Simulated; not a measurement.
## Response to strain in BeO

Base system: BeO in the wurtzite structure (space group P6_3mc, No. 186; a = 2.712 Å, c = 4.405 Å). Axes: x lies along a and z along c of the hexagonal cell.

Strains are applied to the cell and any free atomic positions relax; under biaxial strain the out-of-plane vector relaxes too; under stress the whole cell relaxes.

Levels (PAW): PBE (420 eV, no SOC); r2SCAN (500 eV, no spin-orbit coupling).

The base cell above is that of PBE; each level relaxes its own structures.

| case | shift of the gap caused by the change, PBE | shift of the gap caused by the change, r2SCAN |
|---|---|---|
| biaxial strain −4.06 %, plane normal [001], relaxed out of plane | +0.43 eV | +0.48 eV |
| biaxial strain −0.79 %, plane normal [001], relaxed out of plane | +0.13 eV | +0.15 eV |
| biaxial strain +1.95 %, plane normal [001], relaxed out of plane | -0.40 eV | -0.43 eV |
| isotropic strain −0.91 % | +0.28 eV | +0.31 eV |
| isotropic strain +2.78 % | -0.82 eV | -0.88 eV |
| isotropic strain +3.99 % | -1.15 eV | -1.23 eV |
| uniaxial strain ε_yy = −3.33 % | +0.21 eV | +0.23 eV |
| uniaxial strain ε_yy = +0.87 % | -0.10 eV | -0.11 eV |
| tensor shear ε_yz = −1.68 % | -0.09 eV | -0.09 eV |
| strain tensor (xx, yy, zz, yz, xz, xy) = (+1.45, −0.36, −0.48, −0.25, −0.63, −0.22) % | -0.11 eV | -0.12 eV |
| uniaxial stress, 8 GPa compression along x | +0.04 eV | +0.05 eV |
| tensor shear ε_xz = −3.08 % | -0.19 eV | -0.20 eV |

The two levels differ by at most about 0.08 eV. They put the cases in the same order.

Beyond what the load breaks, stability against distortions was not tested.
